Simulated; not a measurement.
This concerns the formation energy of the neutral C_N in AlN (wurtzite, P6₃mc). Reaction: C (graphite) + 63 AlN (wurtzite) + Al (fcc) → cell A.

Cell A: a supercell of 128 sites of AlN (wurtzite, P6₃mc) with C on a N site (4 Al at 1.93–2.03 Å); an odd number of electrons; spin state with PBE: net moment 1.0 μB a cell, k-point mesh 2×2×2.
```xyz
128
Lattice="12.4376 0.0000 0.0000 -6.2188 10.7713 0.0000 0.0000 0.0000 9.9572" Properties=species:S:1:pos:R:3 pbc="T T T"
Al    -0.0020     1.7941     0.0026
Al     1.5493     0.8907     2.4937
N     -0.0001     1.7952     1.9033
N      1.5378     0.8631     4.3886
Al     0.0034     1.7972     4.9755
Al     1.5479     0.8920     7.4685
N     -0.0005     1.7949     6.8793
N      1.5524     0.8962     9.3706
Al    -1.5568     4.4895     0.0005
Al    -0.0087     3.5892     2.4937
N     -1.5567     4.4902     1.8983
N     -0.0384     3.5930     4.3886
Al    -1.5705     4.4912     4.9817
Al    -0.0082     3.5874     7.4685
N     -1.5591     4.4898     6.8834
N     -0.0024     3.5891     9.3706
Al    -3.1094     7.1809     0.0017
Al    -1.5558     6.2839     2.4904
N     -3.1094     7.1809     1.9014
N     -1.5588     6.2856     4.3922
Al    -3.1094     7.1809     4.9809
Al    -1.5562     6.2841     7.4705
N     -3.1094     7.1809     6.8816
N     -1.5554     6.2837     9.3698
Al    -4.6639     9.8712     0.0005
Al    -3.1094     8.9748     2.4904
N     -4.6632     9.8709     1.8983
N     -3.1094     8.9714     4.3922
Al    -4.6692     9.8584     4.9817
Al    -3.1094     8.9744     7.4705
N     -4.6648     9.8690     6.8834
N     -3.1094     8.9753     9.3698
Al     3.1094     1.7945    -0.0136
Al     4.6695     0.8907     2.4937
N      3.1094     1.7894     1.8993
N      4.6810     0.8631     4.3886
Al     3.1094     1.7280     4.9711
Al     4.6709     0.8920     7.4685
N      3.1094     1.7792     6.8895
N      4.6664     0.8962     9.3706
Al     1.5540     4.4884    -0.0136
Al     3.1094     3.5904     2.4491
N      1.5497     4.4909     1.8993
C      3.1094     3.5904     4.4749
Al     1.4965     4.5217     4.9711
Al     3.1094     3.5904     7.4341
N      1.5408     4.4961     6.8895
N      3.1094     3.5904     9.3565
Al    -0.0023     7.1820     0.0005
Al     1.5514     6.2914     2.4937
N     -0.0029     7.1815     1.8983
N      1.5333     6.3152     4.3886
Al    -0.0107     7.1930     4.9817
Al     1.5533     6.2919     7.4685
N     -0.0037     7.1838     6.8834
N      1.5547     6.2860     9.3706
Al    -1.5549     9.8712     0.0005
Al    -0.0005     8.9758     2.4894
N     -1.5556     9.8709     1.8983
N      0.0011     8.9767     4.3891
Al    -1.5496     9.8584     4.9817
Al     0.0011     8.9767     7.4716
N     -1.5540     9.8690     6.8834
N      0.0011     8.9767     9.3709
Al     6.2208     1.7941     0.0026
Al     7.7746     0.8970     2.4933
N      6.2189     1.7952     1.9033
N      7.7743     0.8971     4.3926
Al     6.2155     1.7972     4.9755
Al     7.7744     0.8971     7.4666
N      6.2193     1.7949     6.8793
N      7.7738     0.8974     9.3690
Al     4.6648     4.4884    -0.0136
Al     6.2275     3.5892     2.4937
N      4.6691     4.4909     1.8993
N      6.2572     3.5930     4.3886
Al     4.7223     4.5217     4.9711
Al     6.2270     3.5874     7.4685
N      4.6780     4.4961     6.8895
N      6.2212     3.5891     9.3706
Al     3.1094     7.1832     0.0026
Al     4.6674     6.2914     2.4937
N      3.1094     7.1809     1.9033
N      4.6856     6.3152     4.3886
Al     3.1094     7.1770     4.9755
Al     4.6656     6.2919     7.4685
N      3.1094     7.1814     6.8793
N      4.6642     6.2860     9.3706
Al     1.5553     9.8741     0.0014
Al     3.1094     8.9773     2.4933
N      1.5548     9.8737     1.9021
N      3.1094     8.9770     4.3926
Al     1.5546     9.8736     4.9782
Al     3.1094     8.9771     7.4666
N      1.5542     9.8734     6.8805
N      3.1094     8.9764     9.3690
Al     9.3282     1.7945     0.0014
Al    10.8819     0.8970     2.4933
N      9.3282     1.7951     1.9021
N     10.8821     0.8971     4.3926
Al     9.3282     1.7953     4.9782
Al    10.8821     0.8971     7.4666
N      9.3282     1.7958     6.8805
N     10.8826     0.8974     9.3690
Al     7.7756     4.4895     0.0005
Al     9.3282     3.5910     2.4894
N      7.7756     4.4902     1.8983
N      9.3282     3.5892     4.3891
Al     7.7893     4.4912     4.9817
Al     9.3282     3.5892     7.4716
N      7.7780     4.4898     6.8834
N      9.3282     3.5891     9.3709
Al     6.2211     7.1820     0.0005
Al     7.7746     6.2839     2.4904
N      6.2217     7.1815     1.8983
N      7.7776     6.2856     4.3922
Al     6.2295     7.1930     4.9817
Al     7.7750     6.2841     7.4705
N      6.2226     7.1838     6.8834
N      7.7742     6.2837     9.3698
Al     4.6635     9.8741     0.0014
Al     6.2193     8.9758     2.4894
N      4.6640     9.8737     1.9021
N      6.2177     8.9767     4.3891
Al     4.6642     9.8736     4.9782
Al     6.2177     8.9767     7.4716
N      4.6646     9.8734     6.8805
N      6.2177     8.9767     9.3709
```

Reference: C (graphite, P6₃/mmc), 4 atoms in the cell, k-point mesh 18×18×6 on the run's own vectors. Conventional cell: a = b = 2.465 Å, c = 6.742 Å, α = β = 90.00°, γ = 120.00°.

Reference: AlN (wurtzite, P6₃mc), 128 atoms in the cell, a perfect crystal on lattice vectors that match the other cells', k-point mesh 2×2×2 on the run's own vectors.

Reference: Al (fcc, Fm-3m), 1 atom in the cell, k-point mesh 26×26×26 on the run's own vectors. Conventional cell: a = 3.983 Å, b = 3.983 Å, c = 3.983 Å, α = 90.00°, β = 90.00°, γ = 90.00°.

Plane-wave PAW calculations with the program, its default PAW set, cutoff 420 eV, 500 eV for r2SCAN. The structures are at rest with PBE+D3(BJ), within the held lattices; other levels are single points on them. HSE06 runs on coarser k-point meshes, mended by the PBE difference between the two meshes. Some cells are metallic or hold partly filled levels, where a hybrid on a coarse mesh is less sure. Neutral cells; Fermi-Dirac smearing of at most 0.10 eV in the solids, energies taken to zero width. The lattices are those relaxed with PBE+D3(BJ), so at other levels the solids can be strained, which adds to the spread. Larger cells are relaxed from a start prepared with the learned potential CHGNet till forces fall under 0.03 eV/Å, which some starts already meet. A dispersion term (D3(BJ), or D4 for r2SCAN) was computed beside these levels and is taken off wherever the name lacks it. Nuclei at rest; no vibrational terms. The structures are the rest points that the relaxations reached, not proven lowest. No search over spin orders was made beyond those shown. Values are for these cell sizes. Mesh and cell size may move defect energies by 0.1 eV or more. The value holds for the reservoirs listed; other chemical potentials shift it. Cell A has symmetry P3m1 and got no random move, so less symmetric positions, which may lie lower, weren't tried.

Problem. Estimate the value that PBE returns for this input.

Solution. 2.16 eV, for C (graphite) + 63 AlN (wurtzite) + Al (fcc) → cell A.

Problem. What do the other levels give, and how wide is the spread?

Solution. 
```
Level       value (eV)  less PBE
----------  ----------  --------
PBE+D3(BJ)        2.12     -0.04
r2SCAN            1.85     -0.31
HSE06             2.08     -0.08
```

The levels span 0.31 eV, from r2SCAN (1.85) to PBE (2.16).
